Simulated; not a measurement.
Cs2AgBiBr6: response to strain

Start from Cs2AgBiBr6 (space group Fm-3m, No. 225; a = 11.479 Å). Axes: x, y, z lie along the cube axes.

Strains are applied to the cell and any free atomic positions relax; under biaxial strain the out-of-plane vector relaxes too.

Calculations: PBE, without spin-orbit coupling.

Notes on the quantities. in-plane stress: mean in-plane stress (compression positive); energy relative to the base: free energy F.

| change | ratio −ε⊥/ε∥ | in-plane stress | energy relative to the base |
|---|---|---|---|
| base | – | – | 0 meV/atom |
| biaxial strain −3.00 %, plane normal [001], relaxed out of plane | [?] | +1.3 GPa | [?] |
| biaxial strain −2.25 %, plane normal [001], relaxed out of plane | 1.04 | +0.9 GPa | +4.5 meV/atom |
| biaxial strain −1.50 %, plane normal [001], relaxed out of plane | 0.99 | +0.6 GPa | +1.9 meV/atom |
| biaxial strain −0.75 %, plane normal [001], relaxed out of plane | – | +0.3 GPa | [?] |

Q: What belongs in the blanks?

A: 
- biaxial strain −3.00 %, plane normal [001], relaxed out of plane, ratio −ε⊥/ε∥: 1.06
- biaxial strain −3.00 %, plane normal [001], relaxed out of plane, energy relative to the base: +8.4 meV/atom
- biaxial strain −0.75 %, plane normal [001], relaxed out of plane, energy relative to the base: +0.4 meV/atom

Stability against distortions was not tested.
